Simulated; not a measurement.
# A computed series for BN: response to strain

Start from BN in the zinc blende structure (space group F-43m, No. 216).

```yaml
crystal:
  lattice:
    - [0.00000, 1.80285, 1.80285]
    - [1.80285, 0.00000, 1.80285]
    - [1.80285, 1.80285, 0.00000]
  atoms:
    - { symbol: N, position: [0.75000, 0.75000, 0.75000] }
    - { symbol: B, position: [0.00000, 0.00000, 0.00000] }
```

Cartesian axes are those of the cell as printed.

Strains are applied to the cell and any free atomic positions relax; under biaxial strain the out-of-plane vector relaxes too; under stress the whole cell relaxes.

Level of theory: PBEsol, PAW, cutoff 420 eV, no SOC.

Notes on the quantities. energy relative to the base: free energy F.

| change | gap character | electron mass | energy relative to the base |
|---|---|---|---|
| base | indirect, Γ → X | 0.89 mₑ along k, 0.29 mₑ across (at X) | 0 meV/atom |
| biaxial strain −0.23 %, plane normal [001], relaxed out of plane | indirect, Γ → X | 0.88 mₑ along k, 0.29 mₑ across (at X) | +0.2 meV/atom |
| isotropic strain +0.88 % | indirect, Γ → X | 0.90 mₑ along k, 0.30 mₑ across (at X) | +4.8 meV/atom |
| uniaxial strain ε_zz = −5.48 % | indirect, Γ → M | 0.77 mₑ along k, 0.30 mₑ across (at M) | +45 meV/atom |
| uniaxial stress, 3 GPa compression along x | indirect, Γ → M | 0.88 mₑ along k, 0.30 mₑ across (at M) | +0.2 meV/atom |
| uniaxial stress, 2 GPa tension along x | indirect, Γ → X | 0.89 mₑ along k, 0.29 mₑ across (at X) | +0.1 meV/atom |

Masses are band curvatures over ±0.01 Å⁻¹ around the edge. Along k means along the line from Γ to the band edge. Stability under load was not tested beyond the relaxation. k-point labels follow each cell's own Brillouin zone.
